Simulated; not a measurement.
The parent structure is an 18-atom supercell of TaSi₂ (space group P6_222, No. 180; a = 4.804 Å, c = 6.604 Å) at its relaxed geometry.

Method: PBE, PAW, cutoff 420 eV, no spin-orbit coupling, earlier PAW set.

Before the change:

| Item | Result |
|---|---|
| Mean distance from the defect site to its nearest host atoms | 2.62 Å |
| Pressure | 0.0 GPa |

Perturbation: one Ta atom is removed, atoms relaxed at fixed cell, starting from a slightly rattled geometry.

What does the calculation give for the mean distance from the defect site to its nearest host atoms, pressure and largest displacement of a host atom from its site in the perfect cell after the change?

The mean distance from the defect site to its nearest host atoms decreases by 0.13 Å, from 2.62 Å to 2.49 Å; the pressure goes from zero to -2.9 GPa; the largest displacement of a host atom from its site in the perfect cell comes out as 0.15 Å.

In so small a cell the defect repeats every few ångströms: this is an ordered compound, not a dilute defect. The final runs are not spin-polarised, so a magnetic state was not tested, though the defect cell, Ta5Si12, has an odd electron count.
